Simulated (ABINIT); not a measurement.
# Worked example: self-consistent single point of Fe₃Rh (Fm-3m, 4 atoms in the cell) in ABINIT

Method: PBEsol, norm-conserving pseudopotentials (PseudoDojo nc-sr-04 PBEsol standard) (plane waves; ABINIT).

The input file:

```
# Fe3Rh, PseudoDojo nc-sr-04 PBEsol standard
pp_dirpath "./"
pseudos "Fe.upf, Rh.upf"
acell 4.1811025982 4.1811025982 4.1811025982 Angstrom
rprim
        -0.0000000000    0.7071067812    0.7071067812
         0.7071067812   -0.0000000000    0.7071067812
         0.7071067812    0.7071067812   -0.0000000000
natom 4
ntypat 2
znucl 26 45
typat 1 1 1 2
xred
         0.7500000000    0.7500000000    0.7500000000
         0.2500000000    0.2500000000    0.2500000000
         0.0000000000    0.0000000000    0.0000000000
         0.5000000000    0.5000000000    0.5000000000
ecut 45 Ha
nsppol 2
spinat
      0 0 4
      0 0 4
      0 0 4
      0 0 1
occopt 7
tsmear 0.00999582
nband 49
kptopt 1
ngkpt 8 8 8
nshiftk 1
shiftk 0 0 0
nstep 50
tolvrs 1.0e-10
prtwf 0
prtden 0
enunit 2
```

Log, with long lists cut:

```
 Symmetries : space group Fm -3 m (#225); Bravais cF (face-center cubic)

 -outvars: echo values of preprocessed input variables --------
            acell      7.9011388441E+00  7.9011388441E+00  7.9011388441E+00 Bohr
             ecut      4.50000000E+01 Hartree
           enunit           2
              ixc     -116133
         kptrlatt        8    0    0      0    8    0      0    0    8
          kptrlen      6.32091108E+01
            natom           4
            nband          49
            ngfft          48      48      48
             nkpt          29
           nspden           2
           nsppol           2
            nstep          50
             nsym          48
           ntypat           2
           occopt           7
            rprim     -0.0000000000E+00  7.0710678120E-01  7.0710678120E-01
                       7.0710678120E-01 -0.0000000000E+00  7.0710678120E-01
                       7.0710678120E-01  7.0710678120E-01 -0.0000000000E+00
          spgroup         225
           spinat      0.0000000000E+00  0.0000000000E+00  4.0000000000E+00
                       0.0000000000E+00  0.0000000000E+00  4.0000000000E+00
                       0.0000000000E+00  0.0000000000E+00  4.0000000000E+00
                       0.0000000000E+00  0.0000000000E+00  1.0000000000E+00
           tolvrs      1.00000000E-10
           tsmear      9.99582000E-03 Hartree
            typat      1  1  1  2
             xred      7.5000000000E-01  7.5000000000E-01  7.5000000000E-01
                       2.5000000000E-01  2.5000000000E-01  2.5000000000E-01
                       0.0000000000E+00  0.0000000000E+00  0.0000000000E+00
                       5.0000000000E-01  5.0000000000E-01  5.0000000000E-01
            znucl       26.00000   45.00000

== DATASET  1 ==================================================================

 Real(R)+Recip(G) space primitive vectors, cartesian coordinates (Bohr,Bohr^-1):
 R(1)=  0.0000000  5.5869489  5.5869489  G(1)= -0.0894943  0.0894943  0.0894943
 R(2)=  5.5869489  0.0000000  5.5869489  G(2)=  0.0894943 -0.0894943  0.0894943
 R(3)=  5.5869489  5.5869489  0.0000000  G(3)=  0.0894943  0.0894943 -0.0894943
 Unit cell volume ucvol=  3.4878202E+02 bohr^3
 Angles (23,13,12)=  6.00000000E+01  6.00000000E+01  6.00000000E+01 degrees

 getcut: wavevector=  0.0000  0.0000  0.0000  ngfft=  48  48  48
         ecut(hartree)=     45.000   => boxcut(ratio)=   2.01178

12 -116133 2 -1 1426                          pspcod,pspxc,lmax,lloc,mmax
     nproj     2     2     2

12 -116133 2 -1 1568                          pspcod,pspxc,lmax,lloc,mmax
     nproj     2     2     2

   4.33262696E+03                                ecore*ucvol(ha*bohr**3)

_setup2: Arith. and geom. avg. npw (full set) are    5030.436    5030.415
--- !BeginCycle
solver: {iscf: 7, nstep: 50, nline: 4, wfoptalg: 0, }
tolerances: {tolvrs: 1.00E-10, }
...

     iter   Etot(hartree)     deltaE(h) residm    vres2    magn
 ETOT  1  -491.86777899145    -4.92E+02 3.64E-01 7.62E+03 8.722
 ETOT  2  -489.75419461343     2.11E+00 8.76E-02 4.98E+04 8.105
 ETOT  3  -491.29588305611    -1.54E+00 1.92E-02 1.75E+04 9.025
 ETOT  4  -492.81960208160    -1.52E+00 3.81E-02 4.19E+02 9.203
 ETOT  5  -492.83842782592    -1.88E-02 3.76E-03 3.60E+02 9.183
 ETOT  6  -492.86730627765    -2.89E-02 4.35E-03 2.71E+00 9.215
   [... 8 lines left out ...]
 ETOT 15  -492.86774410409    -7.01E-10 1.21E-03 2.62E-07 9.312
 ETOT 16  -492.86774410412    -3.06E-11 1.79E-04 1.75E-07 9.312
 ETOT 17  -492.86774410410     1.62E-11 9.12E-04 7.51E-09 9.312
 ETOT 18  -492.86774410410    -3.87E-12 1.35E-04 1.50E-10 9.312
 ETOT 19  -492.86774410414    -3.87E-11 5.00E-04 4.18E-12 9.312
 At SCF step   19       vres2   =  4.18E-12 < tolvrs=  1.00E-10 =>converged.

 Cartesian components of stress tensor (hartree/bohr^3)
  sigma(1 1)=  3.66193737E-04  sigma(3 2)=  0.00000000E+00
  sigma(2 2)=  3.66193737E-04  sigma(3 1)=  0.00000000E+00
  sigma(3 3)=  3.66193737E-04  sigma(2 1)=  0.00000000E+00

 Integrated electronic and magnetization densities in atomic spheres:
 Radius=ratsph(iatom), smearing ratsm=  0.0000. Diff(up-dn)=approximate z local magnetic moment.
 Atom    Radius    up_density   dn_density  Total(up+dn)  Diff(up-dn)
    1   2.00000     8.451963     5.548348     14.000311     2.903614
    2   2.00000     8.451963     5.548348     14.000311     2.903614
    3   2.00000     8.331129     5.699215     14.030344     2.631914
    4   2.00000     7.474623     6.592176     14.066799     0.882447
  Sum:             32.709678    23.388087     56.097765     9.321591
 Total magnetization (from the atomic spheres):             9.321591
 Total magnetization (exact up - dn):                       9.312043

 ----iterations are completed or convergence reached----

 reduced coordinates (array xred) for    4 atoms
       0.750000000000      0.750000000000      0.750000000000
       0.250000000000      0.250000000000      0.250000000000
       0.000000000000      0.000000000000      0.000000000000
       0.500000000000      0.500000000000      0.500000000000
 cartesian forces (eV/Angstrom) at end:
    1     -0.00000000000000    -0.00000000000000    -0.00000000000000
    2     -0.00000000000000    -0.00000000000000    -0.00000000000000
    3     -0.00000000000000    -0.00000000000000    -0.00000000000000
    4     -0.00000000000000    -0.00000000000000    -0.00000000000000
 frms,max,avg= 0.0000000E+00 0.0000000E+00   0.000E+00  0.000E+00  0.000E+00 e/A
 length scales=  7.901138844095  7.901138844095  7.901138844095 bohr
              =  4.181102598200  4.181102598200  4.181102598200 angstroms
 Fermi (or HOMO) energy (hartree) =   0.47363   Average Vxc (hartree)=  -0.50248
 Magnetization (Bohr magneton)=  9.31204266E+00
 Total spin up =  3.71560213E+01   Total spin down =  2.78439787E+01
   [... lines left out ...]
 Fermi (or HOMO) energy (eV) =  12.88808   Average Vxc (eV)= -13.67326
   [... lines left out ...]
 -38.47924  -38.47924  -38.18701  -38.18701  -38.18701  -33.07028  -33.07028  -33.07028
   4.80348    9.13758    9.13758    9.64193    9.64193    9.64193   11.40593   11.40593
  11.40593   12.49525   12.49525   12.49525   13.85296   13.85296   14.66069   14.66069
  14.69126   14.69126   15.06160   15.06160   15.06160   21.20822   21.20822   21.20822
  21.96579   22.32343   22.32343   22.32343   22.45134   22.45134   22.45134   23.29435
  29.19503
 prteigrs : prtvol=0 or 1, do not print more k-points.

--- !EnergyTerms
comment             : Components of total free energy in Hartree
kinetic             :  2.11026879526566E+02
hartree             :  1.15932459216393E+02
xc                  : -7.16514117054976E+01
Ewald energy        : -3.44134433026314E+02
psp_core            :  1.24221627398217E+01
local_psp           : -4.02233759439218E+02
non_local_psp       : -1.42267545243198E+01
internal            : -4.92864857212569E+02
'-kT*entropy'       : -2.88689157293730E-03
total_energy        : -4.92867744104142E+02
total_energy_eV     : -1.34116133770301E+04
band_energy         : -4.24982587423305E+01
...

-Cartesian components of stress tensor (GPa)         [Pressure= -1.0774E+01 GPa]
- sigma(1 1)=  1.07737899E+01  sigma(3 2)=  0.00000000E+00
- sigma(2 2)=  1.07737899E+01  sigma(3 1)=  0.00000000E+00
- sigma(3 3)=  1.07737899E+01  sigma(2 1)=  0.00000000E+00

 Calculation completed.
```

The run converged in 19 iterations.

The starting cell comes from a database of computed structures (which also holds hypothetical and non-ambient phases and stackings), without a prior relaxation at this level. Its lattice was rescaled by a random factor within 2.5 % of one. The magnetic order is the one reached from the typed start; others were not searched systematically. With a pressure of about -11 GPa the cell is away from its equilibrium volume at this level.

Cost on one core of a shared machine: roughly 10 min.
